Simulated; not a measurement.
The parent structure is ZrO2 (space group P4_2/nmc, No. 137; a = 3.621 Å, c = 5.284 Å).

Level of theory: PBE, scalar-relativistic without spin-orbit coupling, earlier PAW set.

Base values:

```
Property                     Value
--------------  ------------------
Magnetic state  not spin-polarised
Density                 5.91 g/cm³
```

It is then changed as follows: full substitution Zr → Sr, then cell and atoms are relaxed.

Q: How does this affect the magnetic state and density?

A: The magnetic state becomes ferromagnetic (base: not spin-polarised); the density shrinks by 2.01 g/cm³ to 3.90 g/cm³.

The magnetic state is the one reached from the starting moments; the real material's order can differ, and small cells can't hold many antiferromagnetic ones. No phonon test of stability was made. SrO2 (to I4/mmm) changed shape or symmetry markedly on relaxing and may have left the parent's structure type. This SrO2 is a hypothetical, fluorite-like cell without O–O bonds, with the moments on oxygen. Real strontium peroxide has the same space group, but holds O–O pairs and is non-magnetic. The parent structure is not the one that ZrO2 has at room temperature and ambient pressure.
